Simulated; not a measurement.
A structure of Pb 8H (hcchhhcc) (a stacking that need not occur in nature) off equilibrium:

```xyz
8
Lattice="3.5636 0.0000 0.0000 -1.7818 3.0861 0.0000 0.0000 0.0000 23.2770" Properties=species:S:1:pos:R:3 pbc="T T T"
Pb     0.0000     0.0000     0.0000
Pb     0.0000     4.1148     2.9096
Pb     0.0000     2.0574     5.8193
Pb     0.0000     0.0000     8.7289
Pb     0.0000     2.0574    11.6385
Pb     0.0000     0.0000    14.5481
Pb     0.0000     2.0574    17.4578
Pb     0.0000     4.1148    20.3674
```

All values below come from PBE (plane waves to 420 eV, PAW). Spin–orbit coupling is left out. Its k-point mesh 27×27×6, Fermi–Dirac width 0.1 eV.

Task: What forces act on the atoms (eV/Å, in the order given), and what is the pressure?

Result: 
```
atom     Fx     Fy      Fz
----  -----  -----  ------
Pb1   0.000  0.000   0.000
Pb2   0.000  0.000   0.078
Pb3   0.000  0.000  -0.059
Pb4   0.000  0.000  -0.020
Pb5   0.000  0.000   0.000
Pb6   0.000  0.000   0.020
Pb7   0.000  0.000   0.059
Pb8   0.000  0.000  -0.078
```

Pressure: -0.02 GPa.
